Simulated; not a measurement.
Starting structure for the (100) surface of fcc Cu, c(2x2), one Cu site of the top plane empty (bottom of the slab: a bare face, its two planes held).

```
CELL_PARAMETERS angstrom
      2.56680     2.56680     0.00000
     -2.56680     2.56680     0.00000
      0.00000     0.00000    25.50000
ATOMIC_POSITIONS crystal
  Cu 0.50000 0.00000 0.32206
  Cu 0.00000 0.50000 0.32206
  Cu 0.00000 0.00000 0.39324
  Cu 0.50000 0.50000 0.39324
  Cu 0.50000 0.00000 0.46441
  Cu 0.00000 0.50000 0.46441
  Cu 0.00000 0.00000 0.53559
  Cu 0.50000 0.50000 0.53559
  Cu 0.50000 0.00000 0.60676
  Cu 0.00000 0.50000 0.60676
  Cu 0.50000 0.50000 0.67794
```

These are PBE (plane waves to 420 eV, PAW) values and carry that method's errors.

Set-up: 11 atoms, 9.1 Å thick at the start (thin: gaps and levels are the slab's own); mesh 10x10x1; 0.1 eV smearing; dipole correction on; 4 atoms held, the rest relaxed; held to the start's symmetry, so lower structures may exist; no spin, no spin-orbit, no U. Held atoms (counted from 1): 1, 2, 3, 4.

Q: Which atoms move most when this structure relaxes, how far, and what energy is gained?

A: the energy falls by 0.085 eV. In PBE it lies 0.13 eV a 1x1 cell over the lowest computed structure of the same composition (one row in 2 of the top plane missing). Moves over a fifth of the largest (Å, atoms counted from 1):

```
atom    Δx    Δy     Δz
----  ----  ----  -----
Cu11  0.00  0.00  -0.17
```

Path of the relaxation:

| step | E − E_final (eV) | largest force component (eV/Å) |
|---|---|---|
| 1 | 0.085 | 0.836 |
| 2 | 0.026 | 0.493 |
| 3 | 0.001 | 0.077 |
| 4 | 0.000 | 0.005 |
